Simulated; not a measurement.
## CrN: pressure series

Take CrN (space group Pmmn, No. 59; a = 2.965 Å, b = 4.013 Å, c = 2.811 Å; antiferromagnetic (moments cancel)) as the base.

Cell and atoms are relaxed at each pressure.

Calculations: PBEsol (PAW; 420 eV plane waves; no spin-orbit coupling).

Notes on the quantities. enthalpy: H = E + PV relative to the base's energy.

```tsv
change	enthalpy	largest site moment	volume per atom
base	–	1.87 μB	8.36 Å³
pressure 0.3 GPa	+0.02 eV/atom	1.87 μB	8.36 Å³
pressure 0.7 GPa	+0.04 eV/atom	1.86 μB	8.34 Å³
pressure 1.5 GPa	+0.08 eV/atom	1.86 μB	8.32 Å³
pressure 3 GPa	+0.16 eV/atom	1.84 μB	8.28 Å³
pressure 5 GPa	+0.26 eV/atom	1.83 μB	8.22 Å³
pressure 7.5 GPa	+0.39 eV/atom	1.80 μB	8.15 Å³
pressure 10 GPa	+0.51 eV/atom	1.78 μB	8.09 Å³
```

Other magnetic orders, which the real material may have, were not ruled out. Load acts through the strain it causes; cell and atoms are relaxed under it. Stability against distortions was not tested. No other phases were tried under pressure. Seeded moments were not kept for the base.
